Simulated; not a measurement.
A 97-atom cell of Mg on the Al site + 1 H in wurtzite AlN, charge 0, off equilibrium (a step of a relaxation). The numbers are results of PBE, PAW (plane waves to 420 eV), not measurements. 2×2×2 shifted k-points, no spin polarisation. The relaxation began from host sites, with small random moves. Other starts of this defect can end lower.

```
97
Lattice="9.391 0.000 0.000 0.000 10.844 0.000 0.000 0.000 10.036" Properties=species:S:1:pos:R:3 pbc="T T T"
Mg     0.007     2.137     4.938
Al     0.004     3.692     2.459
Al     1.554     0.886     2.490
Al     1.580     4.598     4.999
N      0.004     1.833     1.935
N      0.006     3.944     4.310
N      1.540     0.807     4.422
N      1.593     4.540     1.874
Al     0.002     1.813    10.025
Al     0.006     3.607     7.534
Al     1.545     0.900     7.530
Al     1.575     4.526    10.011
N      0.001     1.810     7.015
N      0.001     3.628     9.450
N      1.572     0.893     9.459
N      1.575     4.523     6.925
Al     0.001     7.218     5.007
Al     0.002     9.022     2.499
Al     1.577     6.334     2.496
Al     1.599     9.865     5.032
N      0.001     7.222     1.903
N     -0.001     9.018     4.425
N      1.601     6.388     4.408
N      1.565     9.922     1.905
Al     0.001     7.224    10.024
Al     0.003     9.026     7.522
Al     1.569     6.327     7.515
Al     1.567     9.928    10.028
N      0.001     7.222     6.919
N      0.002     9.031     9.432
N      1.569     6.332     9.423
N      1.571     9.928     6.935
Al     3.109     1.795     5.036
Al     3.125     3.613     2.501
Al     4.699     0.903     2.515
Al     4.697     4.495     5.007
N      3.125     1.799     1.930
N      3.113     3.595     4.420
N      4.700     0.909     4.432
N      4.698     4.506     1.911
Al     3.130     1.802    10.042
Al     3.130     3.607     7.517
Al     4.698     0.901     7.532
Al     4.697     4.508    10.029
N      3.125     1.797     6.931
N      3.134     3.604     9.430
N      4.698     0.904     9.448
N      4.698     4.506     6.920
Al     3.158     7.233     5.014
Al     3.139     9.031     2.498
Al     4.696     6.318     2.495
Al     4.698     9.946     5.021
N      3.141     7.231     1.898
N      3.163     9.023     4.412
N      4.696     6.302     4.411
N      4.697     9.945     1.911
Al     3.135     7.225    10.024
Al     3.139     9.030     7.531
Al     4.697     6.313     7.521
Al     4.697     9.941    10.035
N      3.141     7.226     6.926
N      3.137     9.032     9.440
N      4.696     6.314     9.433
N      4.699     9.940     6.934
Al     6.283     1.789     5.041
Al     6.269     3.613     2.502
Al     7.843     0.880     2.496
Al     7.807     4.600     4.999
N      6.273     1.798     1.930
N      6.283     3.596     4.417
N      7.857     0.800     4.428
N      7.800     4.539     1.875
Al     6.267     1.802    10.039
Al     6.266     3.608     7.519
Al     7.853     0.904     7.530
Al     7.818     4.527    10.012
N      6.271     1.794     6.940
N      6.259     3.605     9.432
N      7.824     0.894     9.458
N      7.829     4.524     6.925
Al     6.234     7.231     5.014
Al     6.256     9.031     2.497
Al     7.817     6.334     2.496
Al     7.794     9.852     5.030
N      6.254     7.231     1.899
N      6.232     9.023     4.410
N      7.793     6.388     4.408
N      7.832     9.923     1.906
Al     6.257     7.224    10.026
Al     6.257     9.030     7.533
Al     7.826     6.328     7.517
Al     7.827     9.929    10.030
N      6.253     7.227     6.926
N      6.257     9.032     9.441
N      7.823     6.332     9.425
N      7.820     9.925     6.940
H     -0.033     0.391     4.796
```

Q: Which atoms (counted from 1) feel the largest forces, and how much energy is released by the end of this relaxation?

A: 
| atom | Fx | Fy | Fz | size (eV/Å) |
|---|---|---|---|---|
| H97 | -0.33 | 0.41 | -1.32 | 1.42 |
| Mg1 | 0.05 | -0.51 | 0.93 | 1.06 |
| N71 | 0.87 | -0.14 | 0.01 | 0.88 |
| N7 | -0.55 | -0.07 | -0.04 | 0.55 |
| N13 | 0.05 | 0.36 | -0.05 | 0.37 |
Relaxation lowers the energy by 1.58 eV.
